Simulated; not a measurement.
Seebeck coefficient (μV/K, mean over directions) of n-type LiNbO$_{3}$ (R-3c) against carrier density, PBEsol, rigid bands. Computed gap 2.55 eV; densities at which minority carriers matter at this gap, or further valleys turn the trend, are left out. Conductivity mass 0.61 mₑ (harmonic mean over directions), N_c = 9.6e19 cm⁻³ at 300 K.

```json
[
 {"electron density": "1e16 cm⁻³", "300 K": "(withheld)", "500 K": "-1088"},
 {"electron density": "1e17 cm⁻³", "300 K": "-817", "500 K": "-890"},
 {"electron density": "1e18 cm⁻³", "300 K": "(withheld)", "500 K": "-691"},
 {"electron density": "3e18 cm⁻³", "300 K": "-524", "500 K": "-597"},
 {"electron density": "1e19 cm⁻³", "300 K": "-421", "500 K": "-493"},
 {"electron density": "3e19 cm⁻³", "300 K": "-329", "500 K": "-400"},
 {"electron density": "1e20 cm⁻³", "300 K": "-233", "500 K": "-299"},
 {"electron density": "3e20 cm⁻³", "300 K": "-156", "500 K": "(withheld)"},
 {"electron density": "1e21 cm⁻³", "300 K": "-84", "500 K": "-122"}
]
```

What belongs in the gaps?


- 1e16 cm⁻³, 300 K: -1015
- 1e18 cm⁻³, 300 K: -619
- 3e20 cm⁻³, 500 K: -211

Rigid bands with a gap fixed in temperature, one relaxation time for all states, no polarons or phonon drag, and whether or not such doping can be reached. Spin-orbit coupling is left out.

Formula and space group known from diffraction (Crystallography Open Database), not checked to be the room-temperature form: LiNbO3 (R-3c).
